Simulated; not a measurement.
We consider MgSe (model structure, started from the alpha GeTe type, Fm-3m, No. 225, 2 atoms in the cell), described by HSE06 (PAW).

Run with plane-wave cutoff 500 eV, 8×8×8 k mesh, Fermi–Dirac smearing 0.05 eV, scalar-relativistic PAW data made under PBE.

Cell (relaxed with r²SCAN):

```yaml
crystal:
  lattice:
    - [1.93468, 1.11699, 3.15933]
    - [-1.93468, 1.11699, 3.15933]
    - [0.00000, -2.23398, 3.15933]
  atoms:
    - { symbol: Mg, position: [0.75000, 0.75000, 0.75000] }
    - { symbol: Se, position: [0.25000, 0.25000, 0.25000] }
```

Task: Estimate the band gap that the calculation returns.

Result: 
- band gap: 2.66 eV (on the SCF k mesh)

Note: exact exchange on metals is sensitive to the k mesh and can open a false gap; cell and atoms aren't relaxed at this level (pressure -0.3 GPa).

Spin–orbit coupling is not included.

Static lattice: no zero-point or thermal effects.

Cost on a shared machine: around 2.4 core-minutes (rough).

A model structure was made by putting elements into a prototype or built by hand; here it ended with the formula and space group of a phase in our tables.

The program is a code for electronic structure.
